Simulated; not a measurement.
By PBEsol, the system below, rhenium in a hypothetical double-hcp (ABAC) stacking rather than its usual hcp one, comes out a metal.

Given:

```yaml
crystal:
  lattice:
    - [2.76639, 0.00000, 0.00000]
    - [-1.38320, 2.39576, 0.00000]
    - [0.00000, 0.00000, 8.93885]
  atoms:
    - { symbol: Re, position: [0.00000, 0.00000, 0.00000] }
    - { symbol: Re, position: [0.00000, 0.00000, 0.50000] }
    - { symbol: Re, position: [0.33333, 0.66667, 0.25000] }
    - { symbol: Re, position: [0.66667, 0.33333, 0.75000] }
```

Space group of this cell: P6_3/mmc. The cell is taken as given; by PBEsol its mean pressure is -6.8 GPa.

Computed with PBEsol (plane waves, PAW).

The current runs along the normal of the first two printed vectors; no spin-orbit coupling. Scaled by the factor s: the length along the current (ions clamped). The meshes follow the cell: 24×24×8 and 42×42 across at s = 0.97, 24×24×8 and 42×42 across at s = 1.00, 24×24×6 and 42×42 across at s = 1.03.

| s | mean pressure (GPa) | ballistic conductance per area (both spins) (× 10¹⁵ S/m²) |
|---|---|---|
| 0.97 | 5.3 | ? |
| 1.00 | -6.8 | 1.00 |
| 1.03 | -16.4 | 1.10 |

Question: Take the slope of the ballistic conductance per area (both spins) against ln s from the two given rows, extrapolate to s = 0.97, and say what the run there gives.

Answer: Slope = (1.10 − 1.00) / ln 1.03 = 3.38 × 10¹⁵ S/m². The line gives 1.00 + (3.38) × ln 0.97 = 0.90 × 10¹⁵ S/m². The run gives 0.92 × 10¹⁵ S/m², 0.02 × 10¹⁵ S/m² over the line, 22 % of the predicted step.
